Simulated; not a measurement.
Start of a relaxation of Mg(Se,Te) alloy cell Mg8Se3Te5 (zinc blende start), prepared with a machine-learned potential:

```
CELL_PARAMETERS angstrom
      0.00000     6.32501     6.32501
      6.32708    -0.00208     6.32708
      6.32501     6.32501     0.00000
ATOMIC_POSITIONS crystal
  Mg 0.98285 0.01861 0.01570
  Mg 0.98285 0.01861 0.48285
  Mg 0.00721 0.47333 0.00973
  Mg 0.00067 0.49800 0.50067
  Mg 0.49191 0.02426 0.99191
  Mg 0.51570 0.01861 0.48285
  Mg 0.50973 0.47333 0.00973
  Mg 0.50973 0.47333 0.50721
  Se 0.13016 0.11940 0.12522
  Te 0.12823 0.11531 0.62823
  Te 0.12498 0.63167 0.11837
  Te 0.12498 0.63168 0.62498
  Se 0.62522 0.11940 0.12522
  Se 0.62522 0.11940 0.63016
  Te 0.62221 0.63338 0.12221
  Te 0.61837 0.63168 0.62498
```

All values below come from PBE (plane waves to 420 eV, PAW). Spin–orbit coupling is left out. Its k-point mesh 4×4×4, Fermi–Dirac width 0.01 eV.

Held fixed: nothing of the cell; free forces relaxed under 0.03 eV/Å.

Question: What does it relax into, and how much energy is released?

Answer: The energy falls by 0.107 eV, and the end has space group R3m, which the start had and the run cannot lower.

```
CELL_PARAMETERS angstrom
      0.00000     6.31584     6.31584
      6.31265     0.00320     6.31265
      6.31584     6.31584     0.00000
ATOMIC_POSITIONS crystal
  Mg 0.98809 0.01340 0.01043
  Mg 0.98809 0.01340 0.48809
  Mg 0.00530 0.48118 0.00676
  Mg 0.99996 0.50013 0.49996
  Mg 0.49472 0.01583 0.99472
  Mg 0.51043 0.01340 0.48809
  Mg 0.50676 0.48118 0.00676
  Mg 0.50676 0.48118 0.50530
  Se 0.12671 0.12254 0.12538
  Te 0.12616 0.12152 0.62616
  Te 0.12529 0.62803 0.12140
  Te 0.12529 0.62803 0.62529
  Se 0.62538 0.12254 0.12538
  Se 0.62538 0.12254 0.62671
  Te 0.62431 0.62708 0.12431
  Te 0.62140 0.62803 0.62529
```
